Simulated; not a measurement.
Consider SiC in the wurtzite structure (space group P6_3mc, No. 186; a = 3.092 Å, c = 5.074 Å). Axes: x lies along a and z along c of the hexagonal cell.

Method: plane-wave PAW DFT at the PBE level (unnamed code 420 eV), spin-orbit coupling left out, earlier PAW set.

For the base:

Band gap: 2.31 eV
Shortest interatomic distance: 1.893 Å

The change: strain tensor (xx, yy, zz, yz, xz, xy) = (−1.45, −0.32, −0.05, −0.34, −0.42, −0.90) %; the atoms relax in the strained cell.

Task: What does the calculation give for the band gap, largest internal atomic displacement, energy relative to the base, stress and shortest interatomic distance after the change?

Result: The band gap drops by 0.20 eV, from 2.31 eV to 2.11 eV; the largest internal atomic displacement is 0.012 Å; the energy goes up by 6.7 meV/atom; the stress (xx, yy, zz, yz, xz, xy; compression positive) is (7.79, 3.31, 1.21, 1.02, 1.23, 3.54) GPa; the shortest interatomic distance decreases by 0.024 Å, from 1.893 Å to 1.869 Å.

No phonon test of stability was made.
